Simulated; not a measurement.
Terminations of the (111) surface of silicon (Si plane on top), measured from the surface 'F on every top atom'. Atoms come from or go to: F: ½ F2(g), Si: silicon. ΔE is the energy of forming the row's surface from that one (negative: more stable at these reservoirs); the vacuum level's shift is aligned on the shared bottom. No zero-point or thermal terms. These are constructed structures in small cells; real faces may alloy, dewet or reconstruct in larger ones, and not all known structures of the face are among them. Slabs of about 10 Å with all that they carry, Fermi-Dirac smearing of 0.025 eV. Bottom of the slabs: one F an atom. Relaxed from the named starts with such symmetry as they have, on meshes of like density; energies extrapolated to zero smearing; no spin-orbit coupling, no U. Spin-polarised runs, if any, are marked in brackets, and their order is one that fits the cell; the others ran without spin. A dash marks a value that is undefined for that row (no clear gap, or no work function of a gapped slab) or was not read reliably on its mesh.

The numbers are results of PBE (plane waves to 420 eV, PAW), not measurements.

| surface | atoms added per 1x1 | ΔE per 1x1 (eV) | slab gap (eV) | shift of the vacuum level (eV) | work function (eV) |
|---|---|---|---|---|---|
| c(2x4) T4 adatoms | -1 F, +0.25 Si | 4.52 | – | -1.78 | – |
| 2x2 T4 adatoms | -1 F, +0.25 Si | 4.52 | – | -1.78 | – |
| F on every top atom | none | 0.00 | 0.89 | 0.00 | – |
| 3x3 dimer-adatom-stacking-fault structure | -1 F, -0.222 Si | 4.52 | – | -2.29 | 4.28 |
| c(2x8) T4 adatoms | -1 F, +0.25 Si | 4.52 | 0.45 | -1.78 | – |
| (√3x√3)R30° T4 adatoms [spin, 0.2 μB a cell] | -1 F, +0.333 Si | 4.52 | – | -1.83 | 4.31 |
